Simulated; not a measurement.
Start of a relaxation of (Si)7/(GaP)7 zinc blende (110) superlattice on Si -3.0%:

```yaml
crystal:
  lattice:
    - [3.75297, 0.00000, 0.00000]
    - [0.00000, 5.30333, 0.00000]
    - [0.00000, 0.00000, 27.82039]
  atoms:
    - { symbol: Si, position: [0.00000, 0.00000, 0.00000] }
    - { symbol: Si, position: [0.50000, 0.25000, 0.00000] }
    - { symbol: Si, position: [0.50000, 0.50000, 0.07100] }
    - { symbol: Si, position: [0.00000, 0.75000, 0.07100] }
    - { symbol: Si, position: [0.00000, 0.00000, 0.14199] }
    - { symbol: Si, position: [0.50000, 0.25000, 0.14199] }
    - { symbol: Si, position: [0.50000, 0.50000, 0.21299] }
    - { symbol: Si, position: [0.00000, 0.75000, 0.21299] }
    - { symbol: Si, position: [0.00000, 0.00000, 0.28399] }
    - { symbol: Si, position: [0.50000, 0.25000, 0.28399] }
    - { symbol: Si, position: [0.50000, 0.50000, 0.35498] }
    - { symbol: Si, position: [0.00000, 0.75000, 0.35498] }
    - { symbol: Si, position: [0.00000, 0.00000, 0.42598] }
    - { symbol: Si, position: [0.50000, 0.25000, 0.42598] }
    - { symbol: Ga, position: [0.50000, 0.50000, 0.49741] }
    - { symbol: P, position: [0.00000, 0.75000, 0.49741] }
    - { symbol: Ga, position: [0.00000, 0.00000, 0.56927] }
    - { symbol: P, position: [0.50000, 0.25000, 0.56927] }
    - { symbol: Ga, position: [0.50000, 0.50000, 0.64113] }
    - { symbol: P, position: [0.00000, 0.75000, 0.64113] }
    - { symbol: Ga, position: [0.00000, 0.00000, 0.71299] }
    - { symbol: P, position: [0.50000, 0.25000, 0.71299] }
    - { symbol: Ga, position: [0.50000, 0.50000, 0.78485] }
    - { symbol: P, position: [0.00000, 0.75000, 0.78485] }
    - { symbol: Ga, position: [0.00000, 0.00000, 0.85671] }
    - { symbol: P, position: [0.50000, 0.25000, 0.85671] }
    - { symbol: Ga, position: [0.50000, 0.50000, 0.92857] }
    - { symbol: P, position: [0.00000, 0.75000, 0.92857] }
```

Method: PBE (plane waves to 420 eV, PAW). No spin–orbit coupling. Its k-point mesh 6×5×1, Fermi–Dirac width 0.01 eV.

Held fixed: cell quantities a, b, angles; free forces relaxed under 0.02 eV/Å.

### Question
What does it relax into, and how much energy is released?

### Answer
The energy falls by 0.371 eV, and the end has space group Pmm2, which the start had and the run cannot lower.

```yaml
crystal:
  lattice:
    - [3.75297, 0.00000, 0.00000]
    - [0.00000, 5.30333, 0.00000]
    - [0.00000, 0.00000, 27.69183]
  atoms:
    - { symbol: Si, position: [0.00000, 0.98401, 0.99989] }
    - { symbol: Si, position: [0.50000, 0.23944, 0.99999] }
    - { symbol: Si, position: [0.50000, 0.47431, 0.07154] }
    - { symbol: Si, position: [0.00000, 0.73116, 0.07018] }
    - { symbol: Si, position: [0.00000, 0.97470, 0.14160] }
    - { symbol: Si, position: [0.50000, 0.23171, 0.14227] }
    - { symbol: Si, position: [0.50000, 0.47462, 0.21299] }
    - { symbol: Si, position: [0.00000, 0.73163, 0.21299] }
    - { symbol: Si, position: [0.00000, 0.97470, 0.28438] }
    - { symbol: Si, position: [0.50000, 0.23171, 0.28371] }
    - { symbol: Si, position: [0.50000, 0.47431, 0.35444] }
    - { symbol: Si, position: [0.00000, 0.73116, 0.35580] }
    - { symbol: Si, position: [0.00000, 0.98401, 0.42609] }
    - { symbol: Si, position: [0.50000, 0.23944, 0.42598] }
    - { symbol: Ga, position: [0.50000, 0.50382, 0.49618] }
    - { symbol: P, position: [0.00000, 0.76877, 0.49736] }
    - { symbol: Ga, position: [0.00000, 0.01919, 0.56888] }
    - { symbol: P, position: [0.50000, 0.27803, 0.56965] }
    - { symbol: Ga, position: [0.50000, 0.51760, 0.64136] }
    - { symbol: P, position: [0.00000, 0.77696, 0.64086] }
    - { symbol: Ga, position: [0.00000, 0.01759, 0.71299] }
    - { symbol: P, position: [0.50000, 0.27679, 0.71299] }
    - { symbol: Ga, position: [0.50000, 0.51760, 0.78462] }
    - { symbol: P, position: [0.00000, 0.77696, 0.78512] }
    - { symbol: Ga, position: [0.00000, 0.01919, 0.85710] }
    - { symbol: P, position: [0.50000, 0.27803, 0.85633] }
    - { symbol: Ga, position: [0.50000, 0.50382, 0.92979] }
    - { symbol: P, position: [0.00000, 0.76877, 0.92862] }
```
